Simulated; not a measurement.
The parent structure is BP in the zinc blende structure (space group F-43m, No. 216; a = 4.4905 Å). Axes: x, y, z lie along the cube axes.

Structures relaxed with DFT with LDA, PAW potentials and a 420 eV plane-wave cutoff, scalar-relativistic without spin-orbit coupling.

Base:

Simulated powder pattern, Cu Kα1, λ = 1.54056 Å (kinematic, ideal powder, no thermal factors, no anomalous dispersion; the 8 strongest lines at most, above 2 %, up to 2θ = 90°):

| 2θ (°) | I/Imax (%) | hkl |
|---|---|---|
| 34.57 | 100 | (111) |
| 40.13 | 25 | (200) |
| 58.05 | 42 | (220) |
| 69.35 | 35 | (311) |
| 72.91 | 5.8 | (222) |
| 86.65 | 7.2 | (400) |

It is then changed as follows: biaxial strain +0.83 %, plane normal [111], relaxed out of plane (Cartesian); in-plane vectors clamped, the third vector and the atoms free.

Predict the new powder pattern.


Simulated powder pattern, Cu Kα1, λ = 1.54056 Å (kinematic, ideal powder, no thermal factors, no anomalous dispersion; the 8 strongest lines at most, above 2 %, up to 2θ = 90°):

```json
[
 {"2θ (°)": "34.31", "d (Å)": "2.611", "I/Imax (%)": "100", "hkl": "(1 -1 1)"},
 {"2θ (°)": "34.63", "d (Å)": "2.588", "I/Imax (%)": "33", "hkl": "(111)"},
 {"2θ (°)": "39.92", "d (Å)": "2.256", "I/Imax (%)": "33", "hkl": "(200)"},
 {"2θ (°)": "57.52", "d (Å)": "1.601", "I/Imax (%)": "29", "hkl": "(2 -2 0)"},
 {"2θ (°)": "57.95", "d (Å)": "1.590", "I/Imax (%)": "28", "hkl": "(202)"},
 {"2θ (°)": "68.72", "d (Å)": "1.365", "I/Imax (%)": "12", "hkl": "(1 -3 1)"},
 {"2θ (°)": "68.91", "d (Å)": "1.361", "I/Imax (%)": "23", "hkl": "(3 -1 1)"},
 {"2θ (°)": "69.30", "d (Å)": "1.355", "I/Imax (%)": "11", "hkl": "(311)"}
]
```

The indices refer to the base's conventional cell; one index is shown for lines that coincide. The space group is now R3m (No. 160).

Stability against distortions was not tested.
